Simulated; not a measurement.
**ZnO, element substitutions**

The parent structure is ZnO in the wurtzite structure (space group P6_3mc, No. 186).

ZnO is taken in the hexagonal space group P6₃mc (No. 186), the wurtzite structure, Pearson symbol hP4. Conventional cell: a = 3.2298 Å, b = 3.2298 Å, c = 5.2148 Å, α = 90.00°, β = 90.00°, γ = 120.00°. Zn on 2b sees 4 O at 1.969–1.976 Å (tetrahedral). O on 2b has 4 Zn at 1.969–1.976 Å (tetrahedral). (Neighbours: up to the widest gap in distance over summed covalent radii, below 1.35, at either atom; cation-cation and far metal-metal contacts left out.)

Each row replaces one element on all its sites; cell and atoms are relaxed.

Computed with PBEsol (PAW, no spin-orbit coupling).

| change | lattice parameter a | c/a ratio | band gap |
|---|---|---|---|
| base | 3.230 Å | 1.615 | 0.70 eV |
| O → S | … | 1.641 | 2.15 eV |
| O → N | 3.145 Å | 1.704 | zero |
| Zn → In | … | 1.671 | zero |
| Zn → Ga | … | 1.917 | zero |

**Question.** Complete the table.

**Answer.** 
- O → S, lattice parameter a: 3.782 Å
- Zn → In, lattice parameter a: 3.612 Å
- Zn → Ga, lattice parameter a: 3.173 Å

No phonon test of stability was made. As relaxed here, ZnN and GaO are hypothetical phases, not in the database extracts checked. For InO in this form, whether it has been made was not checked. The final runs are not spin-polarised.
